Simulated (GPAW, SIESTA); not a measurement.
A GPAW input for a self-consistent single point of a sheet of PtSe₂ (3 atoms in the cell) (DFT PBE, plane waves, GPAW PAW datasets PBE (gpaw-data 1.0.1)):

```python
from ase import Atoms
from ase.units import GPa
from gpaw import GPAW

atoms = Atoms(['Pt', 'Se', 'Se'],
              cell=[[3.619256, 0.000000, 0.000000],
                    [-1.809628, 3.134368, 0.000000],
                    [0.000000, 0.000000, 16.982038]],
              scaled_positions=[[-0.006295, -0.020080, 0.502062],
                                [0.335748, 0.673180, 0.583633],
                                [0.670547, 0.346900, 0.414305]],
              pbc=True)

calc = GPAW(mode={'name': 'pw', 'ecut': 550},
            xc='PBE',
            kpts=(9, 9, 1),
            occupations={'name': 'methfessel-paxton', 'width': 0.136, 'order': 0},
            nbands=-9,
            convergence={'density': 1e-05, 'energy': 1e-05},
            symmetry={'symmorphic': False, 'tolerance': 0.0005},
            maxiter=100)

atoms.calc = calc

energy = atoms.get_potential_energy()
print('Energy (eV):', round(energy, 6))
forces = atoms.get_forces()
print('Forces (eV/Ang):')
print(forces.round(5))
stress = atoms.get_stress()
print('Stress (GPa, Voigt):', (stress / GPa).round(4))
```

Problem. Write the same calculation as an input for SIESTA.

Solution. This is the input that was run; spellings and numerical settings could be chosen otherwise.

```
# files in the folder: Pt.psml Se.psml (PseudoDojo PBE standard)
SystemName  PtSe2
SystemLabel PtSe2

NumberOfAtoms                3
NumberOfSpecies              2
%block ChemicalSpeciesLabel
  1 78 Pt
  2 34 Se
%endblock ChemicalSpeciesLabel
LatticeConstant              1.0 Ang
%block LatticeVectors
     3.619256000    0.000000000    0.000000000
    -1.809628000    3.134368000    0.000000000
     0.000000000    0.000000000   16.982038000
%endblock LatticeVectors
AtomicCoordinatesFormat      Ang
%block AtomicCoordinatesAndAtomicSpecies
     0.013554114   -0.062938109    8.526035962  1
    -0.003047414    2.109993850    9.911277784  2
     1.799121300    1.087312259    7.035743254  2
%endblock AtomicCoordinatesAndAtomicSpecies

XC.functional                GGA
XC.authors                   PBE
PAO.BasisSize                DZP
PAO.EnergyShift              0.01 Ry
MeshCutoff                   300 Ry
%block kgrid.MonkhorstPack
    9   0   0  0.0
    0   9   0  0.0
    0   0   1  0.0
%endblock kgrid.MonkhorstPack
OccupationFunction           MP
OccupationMPOrder            0
ElectronicTemperature        0.136 eV

MaxSCFIterations             150
SCF.Mixer.Method             Pulay
SCF.Mixer.Weight             0.2
SCF.Mixer.History            8
SCF.DM.Tolerance             1.0E-04
Diag.ParallelOverK           true
WriteForces                  true
Charge.Mulliken              end
```

Basis, cutoffs, solver keys and any potentials are the target program's own. This input uses DFT, GGA PBE, numerical atomic orbitals DZP, PseudoDojo PBE standard norm-conserving potentials (rewritten from UPF to PSML).

The starting cell was generated: these elements placed on a structure prototype, without a prior relaxation; it need not be a known phase or ordering of this composition. Its lattice was rescaled in the plane by a random factor within 2.5 % of one. For this run, on top of that: atoms moved at random.
